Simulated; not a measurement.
Bond-angle distributions (per cent of the angles at each element, bins of 10°) of a relaxed model of amorphous silicon (Si64) at 2.27 g/cm³. All values below come from PBE, scalar-relativistic without spin-orbit coupling (plane waves to 420 eV, PAW).

A CHGNet melt-quench gave the starting glass, which DFT then relaxed. It is the lowest in DFT energy of 2 quenches. It is a model cell: composition and starting density were chosen by hand, and all elements were melted together. No dispersion term was used. Its density started from a set value of 2.35 and ended at 2.27 g/cm³. Cooling (nominally 120 K/ps over its main leg) ran many orders faster than in experiment, which tends to leave more defects and strain. A cell of this size samples the disorder only roughly. The volume was free in the relaxation, at fixed shape. Stress components on the final sampling reach 0.9 GPa. On a 2×2×2 Γ-centred mesh force components of up to 0.24 eV/Å stay, since the relaxation ran on one k-point at (1/4, 1/4, 1/4).

Neighbours within Si-Si 2.66 Å count as bonded.

| angle (°) | at Si |
|---|---|
| 50-60 | 0 |
| 60-70 | 1 |
| 70-80 | 2 |
| 80-90 | 8 |
| 90-100 | 20 |
| 100-110 | 25 |
| 110-120 | 22 |
| 120-130 | 11 |
| 130-140 | 6 |
| 140-150 | 2 |
| 150-160 | 1 |
| 160-170 | 0 |
| 170-180 | 0 |

They go with these counts of neighbours within the cut-offs, cation contacts included: Si mean 4.0, most often 4.
